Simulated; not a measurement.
# PbF4 (I4/mmm, No. 139)

Calculation: PBEsol (plane waves, PAW).

Numerical settings: plane-wave cutoff 500 eV, 14×14×14 k mesh, gaussian smearing 0.02 eV, scalar-relativistic PAW data made under PBE.

Cell: relaxed at this level.

equilibrium volume per atom: 15.54 Å³/atom
lattice parameter a: 4.317 Å
lattice parameter c: 8.336 Å
band gap: 2.10 eV (on the SCF k mesh)

Note: the volume lies 7 % above that of the published cell.

Spin–orbit coupling is not included; with these elements it can move the gap by several tenths of an eV or more.

The computed numbers hold no vibrational or temperature effects.
